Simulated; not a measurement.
A stack in vacuum: Ag-slab (2×2) on HfN(111), Hf-ended-slab (√3×√3), started at antiparallel, no shift (layers strained to one cell); the local minimum reached from a spacing of 2.7 Å, and another start can end elsewhere.

The numbers are results of PBE+D3(BJ) (plane waves to 420 eV, PAW), not measurements. Spin–orbit coupling is left out. Its k-point mesh 7×7×1, Fermi–Dirac width 0.05 eV. A dipole correction is on.

**Question.** Predict its spacing and binding.

**Answer.** 
```
Property                                                                        Value
-------------------------------------------------------------------  ----------------
gap between facing atomic planes                                               2.37 Å
step of the vacuum level across the stack (top less bottom)                  +0.14 eV
in-plane strain of Ag-slab against the same thin slab relaxed alone            -4.0 %
interaction energy of the frozen layers                                 -228.8 meV/Å²
interaction energy without the D3 term at this geometry                 -152.0 meV/Å²
work functions of the lower and upper faces                          4.49 and 4.64 eV
```
